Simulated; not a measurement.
Cells marked so need not be the phases stable at ambient conditions, and some may be hypothetical.

By PBEsol, each system below comes out a metal.

Ballistic conductance counts the channels of both spins, as a mean over 0.1 eV about the Fermi level; spin-orbit coupling is left out.

A. MnPd (Pm-3m, CsCl type, not sure to be the ambient phase, 2 atoms a cell, 15.0 Å³ an atom, -6 GPa at this level), current normal to (001), imposed ferromagnetic order
B. LuH2 (Fm-3m, fluorite, not sure to be the ambient phase, 3 atoms a cell, 10.3 Å³ an atom, -2 GPa at this level), current normal to (111)
C. CrRh3 (Pm-3m, Cu3Au type, not sure to be the ambient phase, 4 atoms a cell, 13.6 Å³ an atom, -10 GPa at this level), current normal to (001), imposed ferrimagnetic order (Rh moments opposite to Cr)

Question: Rank these by ballistic conductance per area (lowest first), as the program with PBEsol gives it.

Answer: B (0.56 × 10¹⁵ S/m²), A (0.85 × 10¹⁵ S/m²), C (1.4 × 10¹⁵ S/m²)
